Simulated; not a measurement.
Consider interstitial F in spinel MgAl2O4, charge state -1. Calculation: PBE, PAW (plane waves to 420 eV).

Settings: 56 host sites, the relaxed PBE lattice, the Γ point alone, smearing 0.01 eV, spin-restricted, no image-charge correction. No zero-point or tunnelling terms. The charge state is imposed; whether it is stable for some Fermi level was not computed. Sites that were not tried may lie lower. The start lies 0.41 eV above the lowest site run (PBE).

Barriers: single points on a 2×2×2 k-point mesh shifted by half a step at the bands' geometries.

Relaxed starting cell (atoms counted from 1):

```
CELL_PARAMETERS angstrom
      8.16889     0.00000     0.00000
      0.00000     8.16889     0.00000
      0.00000     0.00000     8.16889
ATOMIC_POSITIONS crystal
  Mg 0.00203 0.99886 0.49550
  Mg 0.24673 0.72281 0.24027
  Al 0.37287 0.12746 0.37028
  Al 0.62241 0.87450 0.36858
  Al 0.87216 0.85944 0.12096
  Al 0.10874 0.11087 0.12581
  O  0.11203 0.88069 0.11074
  O  0.34607 0.15145 0.13256
  O  0.61132 0.11082 0.38047
  O  0.18527 0.47087 0.16827
  O  0.38339 0.88854 0.38000
  O  0.37161 0.35748 0.37065
  O  0.86319 0.07402 0.10430
  O  0.13276 0.14786 0.35384
  Mg 0.00906 0.49912 0.00212
  Mg 0.25172 0.24838 0.75271
  Al 0.38400 0.62934 0.87287
  Al 0.62790 0.37332 0.87132
  Al 0.87725 0.37315 0.62660
  Al 0.12413 0.62766 0.63231
  O  0.11540 0.38932 0.61397
  O  0.36468 0.64213 0.63805
  O  0.62040 0.60682 0.87945
  O  0.14015 0.86694 0.64052
  O  0.39086 0.39171 0.88791
  O  0.36406 0.86659 0.85841
  O  0.88659 0.60965 0.61962
  O  0.14458 0.64023 0.86070
  Mg 0.49702 0.00265 0.00632
  Mg 0.74734 0.75243 0.74390
  Al 0.86902 0.11629 0.87354
  Al 0.12683 0.87416 0.87341
  Al 0.37344 0.87665 0.61964
  Al 0.62372 0.12453 0.61868
  O  0.60843 0.88966 0.60516
  O  0.86055 0.13361 0.63567
  O  0.10657 0.11089 0.89216
  O  0.63844 0.35682 0.63649
  O  0.89318 0.87840 0.87951
  O  0.86154 0.35730 0.85548
  O  0.38594 0.11085 0.60681
  O  0.63425 0.13491 0.85698
  Mg 0.50465 0.50073 0.50370
  Mg 0.76580 0.24854 0.24343
  Al 0.87390 0.62645 0.38458
  Al 0.13128 0.39172 0.37459
  Al 0.38381 0.38889 0.12822
  Al 0.63441 0.62363 0.12114
  O  0.61639 0.38616 0.10959
  O  0.86314 0.63388 0.14004
  O  0.10606 0.62779 0.40976
  O  0.63826 0.85552 0.13558
  O  0.88896 0.39346 0.39760
  O  0.85942 0.85853 0.36299
  O  0.41613 0.62956 0.10010
  O  0.63993 0.63784 0.36279
  F  0.98337 0.30344 0.12543
```
Cell charge -1.

End state 1 differs by these moves (Å; atoms that move under 0.08 Å are left out):

| atom | element | Δx | Δy | Δz |
|---|---|---|---|---|
| 5 | Al | 0.03 | 0.12 | 0.03 |
| 6 | Al | 0.16 | 0.00 | -0.16 |
| 8 | O | 0.08 | -0.03 | -0.02 |
| 10 | O | -0.12 | 0.00 | 0.12 |
| 13 | O | 0.26 | 0.30 | 0.00 |
| 14 | O | 0.02 | 0.03 | -0.08 |
| 16 | Mg | -0.05 | 0.00 | 0.09 |
| 24 | O | -0.02 | -0.09 | -0.04 |
| 31 | Al | 0.06 | 0.00 | -0.06 |
| 32 | Al | -0.03 | -0.12 | -0.03 |
| 37 | O | 0.00 | -0.30 | -0.26 |
| 39 | O | -0.09 | 0.00 | 0.09 |
| 44 | Mg | -0.09 | 0.00 | 0.05 |
| 52 | O | 0.04 | 0.09 | 0.02 |
| 57 | F | 1.18 | 0.00 | -1.18 |

Problem. Give the forward and backward barriers to end state 1 at the level PBE, PAW.

Solution. forward 0.18 eV, backward 0.18 eV; at the saddle point atom 57 has neighbours Al at 1.73; Mg at 1.85; O at 2.14 Å. The saddle point's order was not checked, and it lies on a symmetry element of the cell, where a band can be held.
